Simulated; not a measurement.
A geometry from early in the relaxation of a constructed model of the (111) surface of fcc Cu, a pseudomorphic layer of Ni in the other hollow (bottom of the slab: a bare face, its two planes held).

```
CELL_PARAMETERS angstrom
      2.56680     0.00000     0.00000
     -1.28340     2.22291     0.00000
      0.00000     0.00000    29.00000
ATOMIC_POSITIONS crystal
  Cu 0.33333 0.66667 0.28083
  Cu 0.66667 0.33333 0.35310
  Cu 0.00000 0.00000 0.42537
  Cu 0.33333 0.66667 0.49763
  Cu 0.66667 0.33333 0.56990
  Cu 0.00000 0.00000 0.64217
  Ni 0.66667 0.33333 0.71917
```

Slab: 7 atoms, 12.7 Å thick at the start with caps and adatoms (thin: gaps and levels are the slab's own); k 17x17x1, smearing 0.1 eV, dipole-corrected; one frame; symmetry of the start imposed; spin-polarised, no spin-orbit, no U.

Task: Which of the free atoms feel forces over three tenths of the largest in PBE, and what are they? Held atoms (counted from 1): 1, 2.

Result: 

```
atom  Fx (eV/Å)    Fy     Fz
----  ---------  ----  -----
Ni7        0.00  0.00  -0.68
Cu6        0.00  0.00   0.66
```
